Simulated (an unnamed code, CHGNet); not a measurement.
For GaS (P6₃/mmc, No. 194; start mp-556742; a layered stacking with Ga above Ga in neighbouring layers, not the ambient β phase, which has the same space group but Ga above S), the machine-learned potential CHGNet 0.3.0 (trained on PBE and PBE+U data) gives:

* **lattice parameter a**: 3.646 Å
* **c axis length**: 15.799 Å

Question: What does PBE-D3(BJ) (unnamed code, plane waves, PAW) give for the same quantities?

Answer: 
- lattice constant a: 3.593 Å (shrinks by 1.5 %)
- lattice parameter c: 15.328 Å (drops by 3.0 %)

Changes are worked out from the printed values.

Unless a cell is named, each level is at its own relaxed cell (CHGNet 0.3.0 22.74, PBE-D3(BJ) 21.43 Å³/atom).

Caveats: the relaxation could not lower the start's symmetry, so the cell can be a saddle point above a distorted one (CHGNet 0.3.0, PBE-D3(BJ)). The unnamed code's density-functional and Hartree–Fock values are scalar-relativistic unless marked +SOC, with PAW data made under PBE.

A start named mp-… is a Materials Project structure, which can be a computed phase never made.
